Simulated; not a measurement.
**Effect of biaxial strain −3.89 %, plane normal [111], relaxed out of plane on PbSe**

The reference is PbSe in the rock salt structure (space group Fm-3m, No. 225; a = 6.2177 Å). Axes: x, y, z lie along the cube axes.

It is then changed as follows: biaxial strain −3.89 %, plane normal [111], relaxed out of plane (Cartesian); in-plane vectors clamped, the third vector and the atoms free.

All numbers come from plane-wave PAW DFT at the PBE level (unnamed code 420 eV), without spin-orbit coupling, earlier PAW set. Γ-centred 9×9×9 mesh, Fermi–Dirac width 0.05 eV.

The volume per atom shrinks by 1.20 Å³ (30.05 Å³ → 28.85 Å³) and the space group changes from Fm-3m (No. 225) to R-3m (No. 166). The shortest interatomic distance falls by 3.8 pm, from 310.9 pm to 307.1 pm and the energy goes up by 21 meV/atom. The pressure (mean of the normal stresses, compression positive) goes from zero to 2.0 GPa and the band gap goes from 0.44 eV to zero. The out-of-plane strain amounts to +3.93 % (rough) and the mean in-plane stress (compression positive) comes out as +2.9 GPa (rough).

Cost of the whole job for the changed cell (relaxation, final SCF and bands): around 25 core-seconds (rough).

A case with no gap was solved on a k-mesh chosen for an insulator, which is coarse for it. Without a gap, meshes like the base's 9×9×9 leave anisotropic stresses uncertain by several tenths of a GPa, and small strain energies with them. Spin-orbit coupling, missing from the scalar runs, can matter with Pb. Whether these cells are dynamically stable was not tested. All final runs are without spin polarisation. A zero or small gap of PbSe under biaxial strain −3.89 %, plane normal [111], relaxed out of plane can be the functional's error rather than a property of the material.
